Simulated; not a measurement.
A user runs the unnamed code on FeS₂ (Pa-3, 12 atoms in the cell) and asks whether the run is sound. The aim is a self-consistent single point with DFT, PBE, plane waves, PAW files.

Input:

Unnamed-code input:
```yaml
# FeS2
crystal:
  lattice:
    - [5.33853400, 0.00000000, 0.00000000]
    - [0.00000000, 5.33853400, 0.00000000]
    - [0.00000000, 0.00000000, 5.33853400]
  atoms:
    - { symbol: Fe, position: [0.00000000, 0.50000000, 0.50000000] }
    - { symbol: Fe, position: [0.50000000, 0.50000000, 0.00000000] }
    - { symbol: Fe, position: [0.50000000, 0.00000000, 0.50000000] }
    - { symbol: Fe, position: [0.00000000, 0.00000000, 0.00000000] }
    - { symbol: S, position: [0.38538000, 0.11462000, 0.88538000] }
    - { symbol: S, position: [0.61462000, 0.88538000, 0.11462000] }
    - { symbol: S, position: [0.11462000, 0.88538000, 0.38538000] }
    - { symbol: S, position: [0.88538000, 0.11462000, 0.61462000] }
    - { symbol: S, position: [0.88538000, 0.38538000, 0.11462000] }
    - { symbol: S, position: [0.11462000, 0.61462000, 0.88538000] }
    - { symbol: S, position: [0.61462000, 0.61462000, 0.61462000] }
    - { symbol: S, position: [0.38538000, 0.38538000, 0.38538000] }
basis:
  ecutwfc: 105.0
kpoints:
  mp_grid:
    grid: [3, 3, 3]
hamiltonian:
  xc: pbe
  pseudopotentials:
    paw: { folder: ./paw }
    kind: paw
scf:
  occupations:
    method: gaussian
    width: 0.02
output:
  forces: true
  eigenvalues: true
  stress: true
```

Output (repeated stretches shortened):

```
WARN basis.ecutwfc = 105 eV is below the records' recommended cutoff, and the density's cutoff is lower with it unless basis.ecutrho_ratio is high enough to …
WARN dft: RAYON_NUM_THREADS=1 ignored (pool sized by the plan → 1); use --threads N
Pseudopotentials: kind: paw
Pseudopotential: Fe, paw, valence charge 16
Pseudopotential: S, paw, valence charge 6
Crystal: 12 atoms, lattice volume = 152.148 Å³
Basis set: ecut = 105 eV, 365 PW (Γ), exchange–correlation on 36×36×36 points (8 copies of the dense FFT grid, shifted against one another)
Bands: 68, of which v1, the nominal top of the filled ones, is band 56 counted from 1 (55 counted from 0)
Symmetry: 24 space group operations
Space group: Pa-3 (ITA 205), of the structure as read, at distance tolerance 5.3e-5 Å
k-points: 4 of 27
Initial density: superposition of atomic densities (chi_scale 0.1, normalization cell, long waves kept (reshape's long-wave potential 0.00 eV rms))
Initial wavefunctions: pseudopotential atomic-orbital guess
Eigensolver: davidson
Functional: x = pbe(κ = 0.804, μ = 0.2195149727645171), c = pbe(β = 0.06672455060314922)
SCF iter   1: F=—  HF=-24598.063681 eV  |F-HF|=—  |Δ(HF+E_count)|=         —  Δρ=9.39e-1  dr2=9.70e2  ethr=3.10e-3  ⟨swp⟩=7.0  Hψ=1026  notcnv=0
all-band conjugate gradients solve this SCF's bands
preconditioner: auto → Kerker (q_TF=auto, 2.592 Å⁻¹)
SCF iter   2: F=—  HF=-24315.928363 eV  |F-HF|=—  |Δ(HF+E_count)|=    2.82e2  Δρ=6.17e-1  dr2=4.16e2  ethr=3.10e-3  ⟨swp⟩=3.8  Hψ=654  notcnv=0  defer=21
   [... lines left out ...]
SCF iter   9: F=—  HF=-24122.093931 eV  |F-HF|=—  |Δ(HF+E_count)|=   2.76e-6  Δρ=5.44e-5  dr2=3.42e-6  ethr=1.62e-8  ⟨swp⟩=2.0  Hψ=374  notcnv=0  defer=20
SCF iter  10: F=-24122.093931 eV  HF=-24122.093931 eV  |F-HF|=1.14e-8  |Δ(HF+E_count)|=   4.83e-8  Δρ=4.59e-6  dr2=2.64e-8  ethr=8.93e-11  ⟨swp⟩=12.0  Hψ=1500  notcnv=0
the last iteration of the SCF fills more bands at one k-point than at another …
SCF 1 converged in 10 iterations: F = -24122.093931 eV  dr2 = 2.64e-8
Free energy (F): -24122.093931 eV
Internal energy: -24122.093892 eV  (E = F + TS)
E sigma→0 (E₀):  -24122.093911 eV
Entropy (-TS):   -0.000039 eV (-0.003 meV/atom)
Fermi energy:    14.510811 eV
--- Forces (eV/Å), atoms counted from 1 ---
  atom   1  Fe     0.00000000    -0.00000000     0.00000000
  atom   2  Fe     0.00000000    -0.00000000     0.00000000
  atom   3  Fe     0.00000000    -0.00000000    -0.00000000
  atom   4  Fe     0.00000000    -0.00000000     0.00000000
  atom   5  S      0.08712316    -0.08712316     0.08712316
  atom   6  S     -0.08712316     0.08712316    -0.08712316
  atom   7  S     -0.08712316     0.08712316     0.08712316
   [... lines left out ...]
  atom  12  S      0.08712316     0.08712316     0.08712316
--- Stress (GPa, compression-positive) ---
     -113.876880      -0.000000       0.000000
       -0.000000    -113.876880       0.000000
        0.000000       0.000000    -113.876880
  P = ⅓ Tr σ = -113.8769 GPa (-1138.769 kbar)
  The stress holds the Pulay correction. Without it, at fixed plane waves, as pw.x and ABINIT print it: P = -2302.8721 GPa
```

### Question
Is anything amiss in this input, and did it matter?

### Answer
The run is not sound. The fault is a basis or grid far too coarse for these potentials. Far below the cutoff that the potentials were made for, the basis cannot represent the orbitals near the nuclei, and energies, forces and above all the stress go wrong. To fix it, restore the cutoff that the potentials need and check convergence. The run converged in 10 iterations without an error; against the sound input the free energy goes up by 85.2 eV/atom, the pressure goes from 6.70 to -113.9 GPa, the largest force goes from 0.543 to 0.151 eV/Å and no clean gap remains on the mesh (levels overlap or are partly filled), against 0.67 eV before. At a fixed set of plane waves, without the program's Pulay estimate, the pressure is -2302.87 GPa against 6.59 GPa.

The sound input it was made from differs as follows (other fixes are possible):
```diff
-  ecutwfc: 105.0
+  ecutwfc: 30.9 Ry
-    width: 0.02
+    width: 0.0015 Ry
```

With that input, the run converged in 10 iterations: free energy E − TS (on the zero of these files) -25144.5392 eV; top of the valence band (on the code's own zero) 13.43 eV; gap on the k-point mesh 0.67 eV; pressure 6.70 GPa; largest force (vector length) 0.543 eV/Å (DFT, PBE, plane waves, PAW files).

On the sound input: the starting cell comes from a database of computed structures (which also holds hypothetical and non-ambient phases and stackings), without a prior relaxation at this level. Its lattice was rescaled by a random factor within 2.5 % of one. With a pressure of about 7 GPa the cell is away from its equilibrium volume at this level. The unnamed code's pressure includes its estimate of the finite-basis (Pulay) stress.
